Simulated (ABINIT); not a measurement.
Worked example: self-consistent single point of Li₂CN₂ (I4/mmm, 5 atoms in the cell) in ABINIT.

Computed with LDA (PW92), PAW (JTH v2.0 LDA PAW) (plane waves; ABINIT).

```yaml
crystal:
  lattice:
    - [-1.81801, 1.81801, 4.35220]
    - [1.81801, -1.81801, 4.35220]
    - [1.81801, 1.81801, -4.35220]
  atoms:
    - { symbol: Li, position: [0.25000, 0.75000, 0.50000] }
    - { symbol: Li, position: [0.75000, 0.25000, 0.50000] }
    - { symbol: C, position: [0.00000, 0.00000, 0.00000] }
    - { symbol: N, position: [0.14128, 0.14128, 0.00000] }
    - { symbol: N, position: [0.85872, 0.85872, 0.00000] }
```

Reference input (self-consistent single point, DFT, LDA (PW92), plane waves, PAW (JTH v2.0 LDA PAW)): pseudos = [Li.LDA_PW-JTH.xml, C.LDA_PW-JTH.xml, N.LDA_PW-JTH.xml]; ecut = 26 Ha; pawecutdg = 52 Ha; pawxcdev = 0; occopt = 1; ngkpt = 7 7 7; nshiftk = 1; shiftk = 0 0 0; potentials = JTH v2.0 LDA PAW; nband = 12; kptopt = 1; nstep = 100. This run's input differs from it in these lines:

```diff
@@ -25,3 +25,3 @@
 kptopt 1
-ngkpt 7 7 7
+ngkpt 10 10 10
 nshiftk 1
```

Output (repeated stretches shortened):

```
--- !BeginCycle
solver: {iscf: 17, nstep: 100, nline: 4, wfoptalg: 10, }
tolerances: {tolvrs: 1.00E-10, }
...

     iter   Etot(hartree)      deltaE(h)  residm     nres2
 ETOT  1  -40.770040298678    -4.077E+01 1.013E+00 9.217E+01
 ETOT  2  -40.799861091753    -2.982E-02 1.948E-02 2.321E+01
 ETOT  3  -40.784236983569     1.562E-02 5.816E-03 1.744E+00
 ETOT  4  -40.781183457551     3.054E-03 3.029E-03 3.547E-01
 ETOT  5  -40.781032346080     1.511E-04 4.650E-03 5.714E-02
   [... 4 lines left out ...]
 ETOT 10  -40.781082270839    -2.268E-09 6.848E-04 1.309E-07
 ETOT 11  -40.781082270860    -2.149E-11 1.174E-03 3.154E-09
 ETOT 12  -40.781082270863    -2.672E-12 4.518E-04 4.237E-10
 ETOT 13  -40.781082270864    -1.108E-12 8.227E-04 4.275E-11
 At SCF step   13       nres2   =  4.27E-11 < tolvrs=  1.00E-10 =>converged.

 Cartesian components of stress tensor (hartree/bohr^3)
  sigma(1 1)=  7.01546288E-05  sigma(3 2)=  0.00000000E+00
  sigma(2 2)=  7.01546288E-05  sigma(3 1)=  0.00000000E+00
  sigma(3 3)=  1.14609903E-04  sigma(2 1)=  0.00000000E+00

 ----iterations are completed or convergence reached----

 reduced coordinates (array xred) for    5 atoms
       0.250000000000      0.750000000000      0.500000000000
       0.750000000000      0.250000000000      0.500000000000
       0.000000000000      0.000000000000      0.000000000000
       0.141280000000      0.141280000000      0.000000000000
       0.858720000000      0.858720000000      0.000000000000
 cartesian forces (eV/Angstrom) at end:
    1     -0.00000000000000    -0.00000000000000     0.00000000000000
   [... lines left out ...]
 Fermi (or HOMO) energy (hartree) =   0.00653   Average Vxc (hartree)=  -0.32472
 Fermi (or HOMO) energy (eV) =   0.17759   Average Vxc (eV)=  -8.83611
   [... lines left out ...]
local_psp           : -3.83899244929710E+01
total_energy        : -4.07810821699388E+01
total_energy_eV     : -1.10970968115241E+03
...

-Cartesian components of stress tensor (GPa)         [Pressure= -2.5000E+00 GPa]
- sigma(1 1)=  2.06402009E+00  sigma(3 2)=  0.00000000E+00
- sigma(2 2)=  2.06402009E+00  sigma(3 1)=  0.00000000E+00
- sigma(3 3)=  3.37193920E+00  sigma(2 1)=  0.00000000E+00

 Calculation completed.
```

The run converged in 13 iterations. Against the reference run the free energy is nearly the same (within 1 meV/atom), the pressure stays at -2.50 GPa, the largest force stays at 0.159 eV/Å and the gap on the mesh goes from 3.443 to 3.383 eV.

The starting cell comes from a database of computed structures (which also holds hypothetical and non-ambient phases and stackings), without a prior relaxation at this level.

Cost on one core of a shared machine: roughly 2 min.
